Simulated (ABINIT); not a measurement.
**A self-consistent single point of BaS3 (P-42_1m, 8 atoms in the cell) with ABINIT**

Computed with PBEsol, norm-conserving pseudopotentials (PseudoDojo nc-sr-04 PBEsol standard) (plane waves; ABINIT).

Input as run:

```
# BaS3, PseudoDojo nc-sr-04 PBEsol standard
pp_dirpath "./"
pseudos "Ba.upf, S.upf"
acell 3*1.0
rprim
        13.4105567167    0.0000000000    0.0000000000
         0.0000000000   13.4105567167    0.0000000000
         0.0000000000    0.0000000000    8.1328199917
natom 8
ntypat 2
znucl 56 16
typat 1 1 2 2 2 2 2 2
xcart
         3.5482805000    3.5482805000    0.0000000000
         0.0000000000    0.0000000000    0.0000000000
         4.8106167707    5.8342247293    2.0450766286
         5.8342247293    2.2859442293    2.2586263714
         2.2859442293    1.2623362707    2.0450766286
         1.2623362707    4.8106167707    2.2586263714
         3.5482805000    0.0000000000    0.9102762215
         0.0000000000    3.5482805000    3.3934267785
      Angstrom
ecut 28
occopt 1
nband 31
kptopt 1
ngkpt 3 3 5
nshiftk 1
shiftk 0 0 0
nstep 50
tolvrs 1.0e-11
diemac 4
prtwf 0
prtden 0
enunit 2
```

Log, with long lists cut:

```
 Symmetries : space group P-4 2_1 m (#113); Bravais tP (primitive tetrag.)

 -outvars: echo values of preprocessed input variables --------
            acell      1.0000000000E+00  1.0000000000E+00  1.0000000000E+00 Bohr
           diemac      4.00000000E+00
             ecut      2.80000000E+01 Hartree
           enunit           2
              ixc     -116133
         kptrlatt        3    0    0      0    3    0      0    0    5
          kptrlen      4.02316702E+01
            natom           8
            nband          31
            ngfft          64      64      40
             nkpt           9
            nstep          50
             nsym           8
           ntypat           2
            rprim      1.3410556717E+01  0.0000000000E+00  0.0000000000E+00
                       0.0000000000E+00  1.3410556717E+01  0.0000000000E+00
                       0.0000000000E+00  0.0000000000E+00  8.1328199917E+00
          spgroup         113
           tolvrs      1.00000000E-11
            typat      1  1  2  2  2  2  2  2
             xred      5.0000000109E-01  5.0000000109E-01  0.0000000000E+00
                       1.0927412308E-09  1.0927412308E-09  0.0000000000E+00
                       6.7788000078E-01  8.2212000141E-01  4.7518999990E-01
                       8.2212000141E-01  3.2212000141E-01  5.2481000010E-01
                       3.2212000141E-01  1.7788000078E-01  4.7518999990E-01
                       1.7788000078E-01  6.7788000078E-01  5.2481000010E-01
                       5.0000000109E-01  1.0927412308E-09  2.1150999873E-01
                       1.0927412308E-09  5.0000000109E-01  7.8849000127E-01
            znucl       56.00000   16.00000

== DATASET  1 ==================================================================

 Real(R)+Recip(G) space primitive vectors, cartesian coordinates (Bohr,Bohr^-1):
 R(1)= 13.4105567  0.0000000  0.0000000  G(1)=  0.0745681  0.0000000  0.0000000
 R(2)=  0.0000000 13.4105567  0.0000000  G(2)=  0.0000000  0.0745681  0.0000000
 R(3)=  0.0000000  0.0000000  8.1328200  G(3)=  0.0000000  0.0000000  0.1229586
 Unit cell volume ucvol=  1.4626310E+03 bohr^3
 Angles (23,13,12)=  9.00000000E+01  9.00000000E+01  9.00000000E+01 degrees

 getcut: wavevector=  0.0000  0.0000  0.0000  ngfft=  64  64  40
         ecut(hartree)=     28.000   => boxcut(ratio)=   2.00350

12 -116133 3 -1 1938                          pspcod,pspxc,lmax,lloc,mmax
     nproj     2     2     2     2

12 -116133 2 -1 1146                          pspcod,pspxc,lmax,lloc,mmax
     nproj     2     2     2     0

   5.45636191E+03                                ecore*ucvol(ha*bohr**3)

_setup2: Arith. and geom. avg. npw (full set) are   10349.711   10349.700

--- !BeginCycle
solver: {iscf: 7, nstep: 50, nline: 4, wfoptalg: 0, }
tolerances: {tolvrs: 1.00E-11, }
...

     iter   Etot(hartree)      deltaE(h)  residm     vres2
 ETOT  1  -122.33922205258    -1.223E+02 3.077E-02 1.741E+02
 ETOT  2  -122.39994826310    -6.073E-02 5.469E-03 1.252E+02
 ETOT  3  -122.42986700411    -2.992E-02 1.317E-03 2.545E+00
 ETOT  4  -122.43039228786    -5.253E-04 7.225E-04 5.351E-02
 ETOT  5  -122.43041905603    -2.677E-05 5.353E-04 1.345E-02
 ETOT  6  -122.43042507256    -6.017E-06 4.183E-04 7.459E-04
   [... 12 lines left out ...]
 ETOT 19  -122.43042616908    -7.248E-13 3.466E-05 2.668E-10
 ETOT 20  -122.43042616908    -1.137E-13 2.748E-05 8.592E-11
 ETOT 21  -122.43042616908    -1.819E-12 2.578E-05 2.273E-11
 ETOT 22  -122.43042616908     7.816E-13 2.015E-05 1.637E-11
 ETOT 23  -122.43042616908    -1.023E-12 1.878E-05 4.686E-12

 At SCF step   23       vres2   =  4.69E-12 < tolvrs=  1.00E-11 =>converged.

 Cartesian components of stress tensor (hartree/bohr^3)
  sigma(1 1)=  1.56232587E-04  sigma(3 2)=  0.00000000E+00
  sigma(2 2)=  1.56232587E-04  sigma(3 1)=  0.00000000E+00
  sigma(3 3)=  1.56006418E-04  sigma(2 1)=  0.00000000E+00

 ----iterations are completed or convergence reached----

 reduced coordinates (array xred) for    8 atoms
       0.500000001093      0.500000001093      0.000000000000
       0.000000001093      0.000000001093      0.000000000000
       0.677880000780      0.822120001405      0.475189999898
       0.822120001405      0.322120001405      0.524810000102
       0.322120001405      0.177880000780      0.475189999898
       0.177880000780      0.677880000780      0.524810000102
       0.500000001093      0.000000001093      0.211509998731
       0.000000001093      0.500000001093      0.788490001269
 cartesian forces (eV/Angstrom) at end:
    1      0.00000000000000    -0.00000000000000    -0.00000000000000
    2      0.00000000000000    -0.00000000000000    -0.00000000000000
    3     -0.13961234191789     0.13961234191789    -0.23958790380915
    4      0.13961234191789     0.13961234191789     0.23958790380915
    5      0.13961234191789    -0.13961234191789    -0.23958790380915
    6     -0.13961234191789    -0.13961234191789     0.23958790380915
    7      0.00000000000000    -0.00000000000000     0.38536037728384
    8      0.00000000000000    -0.00000000000000    -0.38536037728384
 frms,max,avg= 1.6864009E-01 3.8536038E-01   0.000E+00  0.000E+00  0.000E+00 e/A
 length scales=  1.000000000000  1.000000000000  1.000000000000 bohr
              =  0.529177208590  0.529177208590  0.529177208590 angstroms
 Fermi (or HOMO) energy (hartree) =   0.15592   Average Vxc (hartree)=  -0.34020
 Eigenvalues (hartree) for nkpt=   9  k points:
 kpt#   1, nband= 31, wtk=  0.02222, kpt=  0.0000  0.0000  0.0000 (reduced coord)
  -0.84236   -0.84203   -0.40609   -0.39787   -0.33030   -0.33030   -0.29867   -0.29867
  -0.29079   -0.29020   -0.26835   -0.26835   -0.20075   -0.20029   -0.03486   -0.03486
   0.00944    0.01360    0.02834    0.02834    0.03503    0.08153    0.10039    0.10699
   0.10699    0.11018    0.15592    0.15592    0.20396    0.20585    0.25384
 prteigrs : prtvol=0 or 1, do not print more k-points.

 Fermi (or HOMO) energy (eV) =   4.24282   Average Vxc (eV)=  -9.25734
 Eigenvalues (   eV  ) for nkpt=   9  k points:
 kpt#   1, nband= 31, wtk=  0.02222, kpt=  0.0000  0.0000  0.0000 (reduced coord)
 -22.92176  -22.91292  -11.05020  -10.82660   -8.98779   -8.98779   -8.12728   -8.12728
  -7.91267   -7.89668   -7.30217   -7.30217   -5.46266   -5.45026   -0.94864   -0.94864
   0.25693    0.37002    0.77119    0.77119    0.95314    2.21852    2.73169    2.91133
   2.91133    2.99808    4.24282    4.24282    5.55015    5.60157    6.90736
 prteigrs : prtvol=0 or 1, do not print more k-points.

--- !EnergyTerms
comment             : Components of total free energy in Hartree
kinetic             :  3.59459957983220E+01
hartree             :  1.43984835868526E+01
xc                  : -3.18890462357719E+01
Ewald energy        : -9.93779319162574E+01
psp_core            :  3.73051159336601E+00
local_psp           : -6.21523706284220E+01
non_local_psp       :  1.69139316328320E+01
total_energy        : -1.22430426169079E+02
total_energy_eV     : -3.33150132263019E+03
band_energy         : -8.95958986946733E+00
...

-Cartesian components of stress tensor (GPa)         [Pressure= -4.5943E+00 GPa]
- sigma(1 1)=  4.59652062E+00  sigma(3 2)=  0.00000000E+00
- sigma(2 2)=  4.59652062E+00  sigma(3 1)=  0.00000000E+00
- sigma(3 3)=  4.58986652E+00  sigma(2 1)=  0.00000000E+00

 Calculation completed.
```

The run converged in 23 iterations.

The starting cell comes from a database of computed structures (which also holds hypothetical and non-ambient phases and stackings), without a prior relaxation at this level. Its lattice was rescaled by a random factor within 2.5 % of one. With a pressure of about -5 GPa the cell is away from its equilibrium volume at this level.

Cost on one core of a shared machine: roughly 4 min.
